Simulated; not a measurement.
Base system: InAs in the zinc blende structure (space group F-43m, No. 216).

```
InAs
1.0
    0.00000     3.09334     3.09334
    3.09334     0.00000     3.09334
    3.09334     3.09334     0.00000
As In
1 1
Direct
  0.25000   0.25000   0.25000
  0.00000   0.00000   0.00000
```

Cartesian axes are those of the cell as printed.

The values are results of PBE (plane waves to 420 eV, PAW, scalar-relativistic without spin-orbit coupling), not measurements.

Base values:

```
Property                        Result
-----------------------------  -------
Pressure                       0.0 GPa
Shortest interatomic distance  2.679 Å
Band gap                          zero
```

Now apply this change: uniaxial strain ε_yy = +5.47 %, all other strain components held at zero, atoms relaxed at fixed cell.

Question: Estimate the effect on the pressure, shortest interatomic distance, band gap and energy relative to the base.

Answer: The pressure (mean of the normal stresses, compression positive) goes from zero to -2.3 GPa; the shortest interatomic distance goes up by 0.050 Å to 2.729 Å; the band gap stays zero; the energy goes up by 19 meV/atom.

A case with no gap was solved on a k-mesh chosen for an insulator, which is coarse for it. No phonon test of stability was made. All final runs are without spin polarisation. The zero or small gap of InAs can change with the level of theory.

The program is a first-principles code.
